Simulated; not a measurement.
Base system: MgSe in the rock salt structure (space group Fm-3m, No. 225; a = 5.473 Å). Axes: x, y, z lie along the cube axes.

The change: the cell is stretched by 5.98 % along y with no lateral relaxation; the atoms relax in the strained cell.

Levels (PAW, earlier PAW set): r2SCAN (500 eV, no spin-orbit coupling); HSE06 (420 eV, no SOC); HSE06+SOC (420 eV, noncollinear with spin-orbit coupling).

One geometry, relaxed with r2SCAN, under each level:

The valence-band top lists the three highest levels at Γ (Kramers pairs under SOC), from the VBM.

| level | band gap | lowest conduction level above the VBM at special points | valence-band top at Γ |
|---|---|---|---|
| r2SCAN | 2.16 eV | X 2.16 eV; M 2.43 eV; Γ 2.89 eV | 0.00, -0.25, -0.25 eV |
| HSE06 | 2.31 eV | X 2.31 eV; M 2.58 eV; Γ 2.95 eV | – |
| HSE06+SOC | (withheld) | (withheld) | (withheld) |

Give the withheld HSE06+SOC results.


- HSE06+SOC, band gap: 2.22 eV
- HSE06+SOC, lowest conduction level above the VBM at special points: X 2.22 eV; M 2.49 eV; Γ 2.86 eV
- HSE06+SOC, valence-band top at Γ: 0.00, -0.22, -0.60 eV

Single points use the geometry relaxed with r2SCAN. The hybrid gap comes from the SCF mesh plus the semilocal run's edge points and a few special points and is an upper bound. Differences between runs with and without spin-orbit coupling are approximate. Whether these cells are dynamically stable was not tested. k-point labels follow each cell's own Brillouin zone.
